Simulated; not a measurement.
Starting structure for the (111)A surface of zinc-blende InAs, In-terminated, 2x2 with 1 H on 4 top atoms (bottom of the slab: 3 H on 4 bottom sites).

```
CELL_PARAMETERS angstrom
      8.74788     0.00000     0.00000
     -4.37394     7.57589     0.00000
      0.00000     0.00000    31.00000
ATOMIC_POSITIONS crystal
  As 0.00000 0.00000 0.30908
  As 0.50000 0.00000 0.30908
  As 0.00000 0.50000 0.30908
  As 0.50000 0.50000 0.30908
  In 0.33333 0.16667 0.33789
  In 0.83333 0.16667 0.33789
  In 0.33333 0.66667 0.33789
  In 0.83333 0.66667 0.33789
  As 0.33333 0.16667 0.42429
  As 0.83333 0.16667 0.42429
  As 0.33333 0.66667 0.42429
  As 0.83333 0.66667 0.42429
  In 0.16667 0.33333 0.45309
  In 0.66667 0.33333 0.45309
  In 0.16667 0.83333 0.45309
  In 0.66667 0.83333 0.45309
  As 0.16667 0.33333 0.53949
  As 0.66667 0.33333 0.53949
  As 0.16667 0.83333 0.53949
  As 0.66667 0.83333 0.53949
  In 0.00000 0.00000 0.56829
  In 0.50000 0.00000 0.56829
  In 0.00000 0.50000 0.56829
  In 0.50000 0.50000 0.56829
  As 0.00000 0.00000 0.65470
  As 0.50000 0.00000 0.65470
  As 0.00000 0.50000 0.65470
  As 0.50000 0.50000 0.65470
  In 0.33333 0.16667 0.68350
  In 0.83333 0.16667 0.68350
  In 0.33333 0.66667 0.68350
  In 0.83333 0.66667 0.68350
  H  0.00000 0.00000 0.25876
  H  0.50000 0.00000 0.25876
  H  0.00000 0.50000 0.25876
  H  0.33333 0.16667 0.74124
```

Calculation: PBE (plane waves to 420 eV, PAW).

Set-up: 36 atoms, 15.0 Å thick at the start with caps and adatoms; mesh 3x3x1; 0.025 eV smearing; dipole correction on; 8 atoms held, the rest relaxed; held to the start's symmetry, so lower structures may exist; no spin (no spin-polarised run to compare, though such a face may carry moments), no spin-orbit, no U. Held atoms (counted from 1): 9, 10, 11, 12, 13, 14, 15, 16.

Task: Which atoms move most when this structure relaxes, how far, and what energy is gained?

Result: the energy falls by 0.80 eV. It is one candidate, not shown to be the stable structure of the face. Moves over a fifth of the largest (Å, atoms counted from 1):

```csv
atom,Δx,Δy,Δz
In30,0.00,0.02,-0.61
As4,0.00,0.00,-0.40
H35,0.00,-0.03,0.25
H33,-0.03,0.01,0.24
H34,0.03,0.01,0.24
As3,0.00,0.04,0.22
In7,0.19,-0.11,0.00
In8,-0.19,-0.11,0.00
As1,0.04,-0.02,0.21
As2,-0.04,-0.02,0.21
In5,0.00,0.21,0.00
In29,0.00,0.08,0.16
In31,0.07,0.00,0.14
In32,-0.07,0.00,0.14
```

Path of the relaxation:

```csv
step,E − E_final (eV)
1,0.796
2,0.338
4,0.129
5,0.098
7,0.033
8,0.006
12,0.001
13,0.000
```
